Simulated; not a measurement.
Step 2 of the relaxation of Mo vacancy + N interstitial in bcc Mo, charge 0: positions (Å) and forces (eV/Å). The numbers are results of PBE, PAW (plane waves to 420 eV), not measurements. 4×4×4 shifted k-points, no spin polarisation. The relaxation began from host sites. No random moves were made, so the site's symmetry is held. Other starts of this defect can end lower.

```
54
Lattice="9.4825 0.0000 0.0000 0.0000 9.4825 0.0000 0.0000 0.0000 9.4825" Properties=species:S:1:pos:R:3:forces:R:3 pbc="T T T"
Mo     1.4994     1.5234     1.5234    0.1665   -0.3134   -0.3134
Mo    -0.0668     0.0000     3.1985    0.5011    0.0000   -0.3939
Mo     1.5831     1.5859     4.7412   -0.0147   -0.0912    0.0000
Mo    -0.0668     0.0000     6.2840    0.5011    0.0000    0.3939
Mo     1.4994     1.5234     7.9591    0.1665   -0.3134    0.3134
Mo    -0.0668     3.1985     0.0000    0.5011   -0.3939    0.0000
Mo     1.5831     4.7412     1.5859   -0.0147    0.0000   -0.0912
Mo    -0.0015     3.1498     3.1498    0.0988    0.1408    0.1408
Mo     1.5523     4.7412     4.7412    0.1035    0.0000    0.0000
Mo    -0.0015     3.1498     6.3327    0.0988    0.1408   -0.1408
Mo     1.5831     4.7412     7.8966   -0.0147    0.0000    0.0912
Mo    -0.0668     6.2840     0.0000    0.5011    0.3939    0.0000
Mo     1.4994     7.9591     1.5234    0.1665    0.3134   -0.3134
Mo    -0.0015     6.3327     3.1498    0.0988   -0.1408    0.1408
Mo     1.5831     7.8966     4.7412   -0.0147    0.0912    0.0000
Mo    -0.0015     6.3327     6.3327    0.0988   -0.1408   -0.1408
Mo     1.4994     7.9591     7.9591    0.1665    0.3134    0.3134
Mo     3.3588     0.0000     0.0000    0.5594    0.0000    0.0000
Mo     4.7564     1.6031     1.6031   -0.1705   -0.1652   -0.1652
Mo     3.1628     0.0000     3.1509   -0.1348    0.0000    0.1103
Mo     4.7483     1.5704     4.7412   -0.1217    0.0665    0.0000
Mo     3.1628     0.0000     6.3316   -0.1348    0.0000   -0.1103
Mo     4.7564     1.6031     7.8794   -0.1705   -0.1652    0.1652
Mo     3.1628     3.1509     0.0000   -0.1348    0.1103    0.0000
Mo     4.7483     4.7412     1.5704   -0.1217    0.0000    0.0665
Mo     3.1493     3.1542     3.1542    0.1158    0.0609    0.0609
Mo     4.7367     4.7412     4.7412   -0.1072    0.0000    0.0000
Mo     3.1493     3.1542     6.3282    0.1158    0.0609   -0.0609
Mo     4.7483     4.7412     7.9121   -0.1217    0.0000   -0.0665
Mo     3.1628     6.3316     0.0000   -0.1348   -0.1103    0.0000
Mo     4.7564     7.8794     1.6031   -0.1705    0.1652   -0.1652
Mo     3.1493     6.3282     3.1542    0.1158   -0.0609    0.0609
Mo     4.7483     7.9121     4.7412   -0.1217   -0.0665    0.0000
Mo     3.1493     6.3282     6.3282    0.1158   -0.0609   -0.0609
Mo     4.7564     7.8794     7.8794   -0.1705    0.1652    0.1652
Mo     6.3824     0.0000     0.0000    0.3661    0.0000    0.0000
Mo     7.9204     1.5816     1.5816   -0.2637   -0.0224   -0.0224
Mo     6.3303     0.0000     3.1453   -0.2060    0.0000    0.1743
Mo     7.8933     1.5939     4.7412    0.0504   -0.1078    0.0000
Mo     6.3303     0.0000     6.3372   -0.2060    0.0000   -0.1743
Mo     7.9204     1.5816     7.9009   -0.2637   -0.0224    0.0224
Mo     6.3303     3.1453     0.0000   -0.2060    0.1743    0.0000
Mo     7.8933     4.7412     1.5939    0.0504    0.0000   -0.1078
Mo     6.3388     3.1574     3.1574   -0.1673    0.0959    0.0959
Mo     7.9102     4.7412     4.7412   -0.1918    0.0000    0.0000
Mo     6.3388     3.1574     6.3250   -0.1673    0.0959   -0.0959
Mo     7.8933     4.7412     7.8885    0.0504    0.0000    0.1078
Mo     6.3303     6.3372     0.0000   -0.2060   -0.1743    0.0000
Mo     7.9204     7.9009     1.5816   -0.2637    0.0224   -0.0224
Mo     6.3388     6.3250     3.1574   -0.1673   -0.0959    0.0959
Mo     7.8933     7.8885     4.7412    0.0504    0.1078    0.0000
Mo     6.3388     6.3250     6.3250   -0.1673   -0.0959   -0.0959
Mo     7.9204     7.9009     7.9009   -0.2637    0.0224    0.0224
N      1.3457     0.0000     0.0000   -0.1455    0.0000    0.0000
```

The cell's energy here lies 0.16 eV above the relaxed end, reached after 6 steps.
